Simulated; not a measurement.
Functionals compared on H on the unreconstructed (110) surface of CoAl (top plane Al + Co), one in a 2x2 cell, started at the site 'top Al', in the program (plane waves, PAW). The structure was relaxed with PBE; the other rows are single points on it, each with its references at the same level. Adsorption energies are per H atom against half an H2 molecule; positive means uphill. Cutoff 420 eV (500 eV for r2SCAN).

Model: 33-atom slab, 6.2 Å thick at the start under the adsorbate (thin: gaps and levels are the slab's own), 5x4x1 mesh, Fermi-Dirac 0.1 eV, dipole correction, 16 atoms held, the rest relaxed; start symmetry kept, larger cells not searched; no spin, no spin-orbit, no U, no dispersion correction.

```csv
functional,adsorption energy (eV),work function of the top face (eV),change of the work function (eV),rough cost of the single point
PBE,0.82,4.98,0.14,–
RPBE,?,?,?,about 6 core-minutes (a rough figure)
r2SCAN,0.82,5.02,0.12,around 14 core-minutes (rough)
```

Problem. What belongs in the gaps?

Solution. 
- RPBE, adsorption energy (eV): 0.90
- RPBE, work function of the top face (eV): 4.88
- RPBE, change of the work function (eV): 0.15

The program is a code for electronic structure.
